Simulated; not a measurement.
Cs2SnI6, point defects

Base system: an 18-atom supercell of Cs₂SnI₆ (space group Fm-3m, No. 225; a = 11.5502 Å) at its relaxed geometry.

One neutral defect a cell, atoms relaxed at fixed cell.

The values are results of an electronic-structure code, PBEsol, PAW, cutoff 420 eV, no spin-orbit coupling, not measurements.

```tsv
variant	pressure	largest displacement of a host atom from its site in the perfect cell	energy gained by relaxation
perfect supercell	0.0 GPa	–	–
Sb on a Sn site	-0.1 GPa	0.05 Å	–
I on a Sn site (antisite), symmetric start	-0.1 GPa	0.20 Å	0.35 eV
I on a Cs site (antisite), symmetric start	-0.5 GPa	0.04 Å	0.00 eV
Mo on a Sn site, symmetric start	-0.4 GPa	0.14 Å	0.43 eV
```

In so small a cell the defect repeats every few ångströms: this is an ordered compound, not a dilute defect. Defects with a symmetric start kept the site's symmetry and may sit on a saddle; the others started slightly shaken. The final runs are not spin-polarised.
